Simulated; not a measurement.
# BaZrO3: shear stress against shear

BaZrO3 (cubic perovskite, Pm-3m, 15.107 Å³/atom and stress up to 0.01 GPa in the relaxed cell, cube axes along x, y and z) under an engineering shear γ in the xy plane. PBE in a plane-wave DFT program (PAW, default set), 420 eV, 8×8×8 Γ-centred mesh, Fermi-Dirac smearing 0.05 eV; ions are relaxed, or left where forces stay under 0.02 eV/Å, within the symmetry of each cell. Stress is positive for a compressed cell.

Here s stands for strain and y for shear stress.

| strain (%) | shear stress (GPa) |
|---|---|
| 0.00 | 0.00 |
| 0.66 | -0.55 |
| 1.34 | -1.12 |
| 2.00 | -1.67 |
| 4.00 | ? |

Fit y of the 4 rows that show it with a straight line. Means: s 1.0000, y -0.835. About the means, the sum of products is -1.8638 and the sum of squares of s is 2.2312; the slope is their ratio. Least squares gives y = 0.000 - 0.8353·s. Residuals (row less fit): 0.000, 0.001, -0.001, 0.001; standard error 0.001 (degrees of freedom: 2). The slope gives the elastic constant C44 = 83.53 ± 0.08 GPa (± standard error of the fit, which holds the terms cut off).

Task: Estimate the missing y (s = 4.00); what did the run itself give?

Result: y = 0.000 - 0.8353 × 4.00 = -3.341 GPa. The calculation gives -3.35 GPa, 0.009 GPa below the prediction (0.3 % of the range of y in the table). The row lies outside the fitted rows, so this is an extrapolation. The scatter of the fitted rows lies at the last printed digit.

The primitive cell can neither tilt nor turn polar against its symmetry, as such crystals can under strain. Rows are the converged runs of the series near zero and its far end, less any whose ions stayed unrelaxed beside relaxed ones; series whose fitted rows scatter by over a few per cent of the range, as at a crossing or softening among them, aren't shown in this form. Most that stay on the fit to the last digits aren't either.
